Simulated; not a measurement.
# What pressure 0.9 GPa does to SiO2

The reference is SiO$_{2}$ as β-quartz, the high-temperature form (space group P6_222, No. 180; a = 5.059 Å, c = 5.541 Å).

The change: a hydrostatic pressure of 0.9 GPa.

Calculations: plane-wave PAW DFT at the r2SCAN level (unnamed code 500 eV), no SOC. Γ-centred 8×8×6 mesh, Fermi–Dirac width 0.05 eV.

| quantity | base | changed | shift |
|---|---|---|---|
| volume per atom | 13.65 Å³ | 13.56 Å³ | -0.084 Å³ |
| lattice parameter a | 5.059 Å | 5.047 Å | -0.012 Å |
| c/a ratio | 1.095 | 1.096 | +0.001 |
| shortest interatomic distance | 1.608 Å | 1.606 Å | -0.002 Å |
| enthalpy H = E + PV relative to the base's energy | – | +0.08 eV/atom | – |
| band gap | 6.30 eV | 6.32 eV | +0.02 eV |
| gap character | indirect, point on Γ–A → Γ | indirect, point on Γ–A → Γ | – |
| width of the top valence band | 0.67 eV | 0.67 eV | 0.00 eV |

Load acts through the strain it causes; cell and atoms are relaxed under it within the symmetry P6_222. This static, symmetric cell can't tilt its SiO$_{4}$ tetrahedra into α-quartz, the stable form at low temperature, so it is much stiffer than ordinary quartz.
